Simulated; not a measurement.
# GaN: response to strain

Consider GaN in the wurtzite structure (space group P6_3mc, No. 186; a = 3.152 Å, c = 5.138 Å). Axes: x lies along a and z along c of the hexagonal cell.

Strains are applied to the cell and any free atomic positions relax.

All numbers come from LDA/PAW, without spin-orbit coupling.

Candidates:
(a) tensor shear ε_xz = +2.00 %
(b) tensor shear ε_xz = +1.00 %
(c) tensor shear ε_xz = +0.67 %
(d) tensor shear ε_xz = +1.33 %

Notes on the quantities. energy relative to the base: free energy F.

Order them by energy relative to the base, lowest first.

(c) tensor shear ε_xz = +0.67 % (+0.6 meV/atom), (b) tensor shear ε_xz = +1.00 % (+1.3 meV/atom), (d) tensor shear ε_xz = +1.33 % (+2.3 meV/atom), (a) tensor shear ε_xz = +2.00 % (+5.3 meV/atom)

Stability against distortions was not tested.
